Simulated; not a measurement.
Thermal properties of fcc (Cu type) Ag at 300 K from quasi-harmonic lattice dynamics (plane waves, PAW), with PBEsol at two pressures and on two phonon meshes. The first row is the reference, at zero pressure. The run with the coarser phonon mesh also has a slightly coarser k mesh.

| run | q mesh / k mesh | V (Å³/atom) | α_L (10⁻⁶/K) | bulk modulus B_T (GPa) | γ | C_P (J/mol/K) |
|---|---|---|---|---|---|---|
| PBEsol | 4×4×4 / 16×16×16 | 16.94 | 19.1 | 107 | 2.54 | 25.6 |
| PBEsol, coarser phonon mesh (3×3×3) | 3×3×3 / 15×15×15 | 16.92 | [?] | [?] | 2.50 | 25.5 |
| PBEsol, pressure 30 GPa | 4×4×4 / 16×16×16 | 14.30 | 7.0 | 263 | 2.01 | 24.1 |

Q: What belongs in the gaps?

A: 
- PBEsol, coarser phonon mesh (3×3×3), α_L (10⁻⁶/K): 18.6
- PBEsol, coarser phonon mesh (3×3×3), bulk modulus B_T (GPa): 108

The crystal is held in this phase throughout; melting and phase transitions are not modelled.

The PAW data sets were generated under PBE and are used here with PBEsol.

The program is an electronic-structure code.
